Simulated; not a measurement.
The parent structure is SiS2 (space group Ibam, No. 72; a = 6.3659 Å, b = 11.1133 Å, c = 5.5925 Å; made of chains). Axes: x, y, z lie along a, b, c of the conventional cell.

The change: the cell is stretched by 4.05 % along x with no lateral relaxation; the atoms relax in the strained cell.

Calculations: PBE (PAW, scalar-relativistic without spin-orbit coupling).

Base, band edges from the VBM (valence, conduction): W -0.75, 3.40; T 0.00, 3.90; Γ -0.13, 3.89; S -0.68, 3.39; R -0.74, 3.40; X -0.07, 3.38; G₀ -0.65, 3.11; Λ₀ -0.65, 3.11; Σ₀ -0.01, 3.68; F₀ -0.01, 3.68 eV.

Q: Give the band edges at the high-symmetry points of the new zone, measured from its valence-band maximum.

A: 
```
point  valence edge (eV)  conduction edge (eV)
-----  -----------------  --------------------
Γ                  -0.09                  3.91
X                  -0.04                  3.44
F₀                 -0.01                  3.67
Σ₀                 -0.01                  3.67
Λ₀                 -0.61                  3.14
G₀                 -0.61                  3.14
R                  -0.73                  3.41
W                  -0.73                  3.41
S                  -0.68                  3.40
T                   0.00                  3.89
```

The gap is 3.14 eV, indirect, Σ₀–Γ (12 % along) → G₀–X (25 % along).

Whether these cells are dynamically stable was not tested. No dispersion term is included, though the crystal is made of layers, chains or molecules, so its spacings can come out too wide.
